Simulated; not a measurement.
# A computed series for Ba: response to strain

Start from Ba in the bcc (W type) structure (space group Im-3m, No. 229; relaxed with 0.1 eV smearing).

```xyz
1
Lattice="-2.4409 2.4409 2.4409 2.4409 -2.4409 2.4409 2.4409 2.4409 -2.4409" Properties=species:S:1:pos:R:3 pbc="T T T"
Ba     0.0000     0.0000     0.0000
```

Cartesian axes are those of the cell as printed.

Strains are applied to the cell and any free atomic positions relax; under biaxial strain the out-of-plane vector relaxes too.

All numbers come from PBEsol (PAW; 420 eV plane waves; spin-orbit coupling left out).

```csv
"biaxial strain, plane normal [001], relaxed out of plane (%)",out-of-plane strain (%)
0,0.00
0.5,-0.52
1,-1.08
1.5,-1.61
2,?
2.5,-2.62
3,-3.04
```

Task: Fit ε⊥ = −νε + γε² (strains in %) to the rows shown and predict the withheld row.

Result: Least squares on the printed values gives ν = 1.12 (the biaxial Poisson response) and γ = 0.033 (largest residual 0.03 %); this predicts -2.11 %, and the run gives -2.13 %, 0.02 lower.

Whether these cells are dynamically stable was not tested.
